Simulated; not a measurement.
Start of a relaxation of (Sc,Ti)Al3 alloy cell Al6ScTi (Cu3Au (L1_2) type start), prepared with a machine-learned potential:

```
CELL_PARAMETERS angstrom
      4.04539     4.04539     4.04400
     -4.04539     4.04539    -4.04400
     -4.04539    -4.04539     4.04400
ATOMIC_POSITIONS crystal
  Ti 0.00000 0.50000 0.50000
  Sc 0.00000 0.00000 0.00000
  Sc 0.50000 0.00000 0.50000
  Ti 0.50000 0.50000 0.00000
  Al 0.25000 0.25878 0.50878
  Al 0.25000 0.74122 0.99122
  Al 0.75000 0.74122 0.49122
  Al 0.75000 0.25878 0.00878
  Al 0.49122 0.74122 0.75000
  Al 0.50878 0.25878 0.25000
  Al 0.00878 0.25878 0.75000
  Al 0.99122 0.74122 0.25000
  Al 0.25000 0.50000 0.25000
  Al 0.25000 0.00000 0.75000
  Al 0.75000 0.00000 0.25000
  Al 0.75000 0.50000 0.75000
```

All values below come from PBE (plane waves to 420 eV, PAW). Scalar-relativistic, without spin–orbit coupling; the runs are not spin-polarised. Its k-point mesh 6×6×6, Fermi–Dirac width 0.05 eV.

Held fixed: nothing of the cell; free forces relaxed under 0.03 eV/Å.

What does it relax into, and how much energy is released?

The energy falls by 0.061 eV, and the end has space group P4/mmm, which the start had and the run cannot lower.

```
CELL_PARAMETERS angstrom
      4.04803     4.04803     4.03006
     -4.04803     4.04803    -4.03006
     -4.04803    -4.04803     4.03006
ATOMIC_POSITIONS crystal
  Ti 0.00000 0.50000 0.50000
  Sc 0.00000 0.00000 0.00000
  Sc 0.50000 0.00000 0.50000
  Ti 0.50000 0.50000 0.00000
  Al 0.25000 0.25420 0.50420
  Al 0.25000 0.74580 0.99580
  Al 0.75000 0.74580 0.49580
  Al 0.75000 0.25420 0.00420
  Al 0.49580 0.74580 0.75000
  Al 0.50420 0.25420 0.25000
  Al 0.00420 0.25420 0.75000
  Al 0.99580 0.74580 0.25000
  Al 0.25000 0.50000 0.25000
  Al 0.25000 0.00000 0.75000
  Al 0.75000 0.00000 0.25000
  Al 0.75000 0.50000 0.75000
```
